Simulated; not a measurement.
Consider Y in the hcp (Mg type) structure (space group P6_3/mmc, No. 194; a = 3.6523 Å, c = 5.7029 Å; relaxed with 0.1 eV smearing). Axes: x lies along a and z along c of the hexagonal cell.

Computed with PBE (plane waves to 420 eV, PAW, without spin-orbit coupling).

Before the change:

```
Item        Value
--------  -------
Pressure  0.0 GPa
```

One thing is altered: uniaxial strain ε_xx = +1.00 %, all other strain components held at zero, atoms relaxed at fixed cell.

Problem. What does the calculation give for the pressure after the change?

Solution. The pressure (mean of the normal stresses, compression positive) goes from zero to -0.4 GPa.

Problem. What happens to the energy relative to the base?

Solution. The energy grows by 0.7 meV/atom.

Whether these cells are dynamically stable was not tested. All final runs are without spin polarisation.

The program is a first-principles code.
